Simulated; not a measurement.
The reference is Mg$_{2}$Sn (space group Fm-3m, No. 225; a = 6.818 Å; relaxed with 0.1 eV smearing). Axes: x, y, z lie along the cube axes.

Method: PBE (plane waves to 420 eV, PAW, no spin-orbit coupling).

For the base:

* **Pressure**: 0.0 GPa

It is then changed as follows: the cell is compressed by 2.00 % along z with no lateral relaxation; the atoms relax in the strained cell.

Problem. Estimate the effect on the energy relative to the base.

Solution. The energy goes up by 2.4 meV/atom.

Problem. How does this affect the pressure?

Solution. The pressure (mean of the normal stresses, compression positive) goes from zero to 0.9 GPa.

Stability against distortions was not tested.

The program is a quantum-chemistry and plane-wave code.
